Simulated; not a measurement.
Si on the 1x1 (111) surface of fcc Ni, ferromagnetic, one in a 1x1 cell, energies for each (5.4 Å²). Energies are against bulk silicon, per atom (not a free Si atom), without zero-point or thermal terms; each row is named by its start.

Computed with PBE (plane waves to 420 eV, PAW).

Set-up: 5 atoms, 6.0 Å thick at the start under the adsorbate (thin: gaps and levels are the slab's own); mesh 14x14x1; 0.1 eV smearing; dipole correction on; 2 atoms held, the rest relaxed; each run with such symmetry as its start has; spin-polarised, no spin-orbit, no U, no dispersion correction.

A negative adsorption energy means that the adsorbate is more stable on the surface than in its reference. Starts that drift may end in the same place. Heights count from the host atoms within 0.3 Å of the top one.

| starting site | E_ads (eV) | height (Å) | nearest host atom (Å) | bonded to | Δ work function (eV) | lateral drift (Å) | moment (μB) |
|---|---|---|---|---|---|---|---|
| top Ni | … | 2.25 | Ni 2.25 | Ni | -1.18 | 0.0 | 2.1 |
| hollow Ni-Ni-Ni over Ni at depth 2.0 Å | -0.40 | 1.94 | Ni 2.41 | 3 Ni | -0.65 | 0.0 | 2.0 |
| hollow Ni-Ni-Ni over Ni at depth 4.0 Å | -0.40 | 1.94 | Ni 2.41 | 3 Ni | -0.67 | 0.0 | 2.0 |
| bridge Ni-Ni (span 2.5 Å) | -0.40 | 1.93 | Ni 2.41 | 3 Ni | -0.67 | 0.7 | 2.0 |

Problem. What belongs in the gaps?

Solution. 
- top Ni, E_ads (eV): -0.01
